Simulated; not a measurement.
KCl (rock salt), cut as (100) film, 2 layers, bare; geometry relaxed with PBE. The relaxation kept the symmetry of its start, so a lower minimum of less symmetry isn't excluded. The in-plane lattice is held at the bulk value. The smallest surface cell admits no reconstruction. With PBE the gap on the k-mesh of the run is 4.88 eV. k-points: Γ-centred 6×6×1 mesh; occupations: Fermi-Dirac, 0.020 eV; spin polarisation not allowed. No spin-orbit coupling.

Problem. What gap does the program with HSE06 give on the same geometry and mesh?

Solution. 6.09 eV, wider by 1.20 eV.
